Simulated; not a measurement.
Data:

```xyz
2
Lattice="0.0000 2.2847 2.2847 2.2847 0.0000 2.2847 2.2847 2.2847 0.0000" Properties=species:S:1:pos:R:3 pbc="T T T"
Ga     0.0000     0.0000     0.0000
N      1.1423     1.1423     1.1423
```

Level of theory: PBE with spin-orbit coupling, rigid bands (plane waves, PAW). Condition of this run: hydrostatic pressure of -8 GPa (compression positive) (the target of the relaxation). How the cell was made: cell and atoms relaxed with PBEsol, then loaded as said.

Task: Predict the hole conductivity mass (n e² τ/σ) at 300 K, by direction if it differs.

Result: 1.02 mₑ.

Task: What conductivity effective mass do dilute electrons have at 300 K?

Result: 0.147 mₑ.

Task: And the band gap?

Result: 1.45 eV at this level; semilocal functionals usually fall short of the measured gap.

Rigid bands, one relaxation time for all states, no polarons. Geometry: cell and atoms relaxed with PBEsol.

GaN under load (space group F-43m) is not the form stable at room temperature and pressure; it is a metastable, high-pressure, high- or low-temperature or hypothetical form.
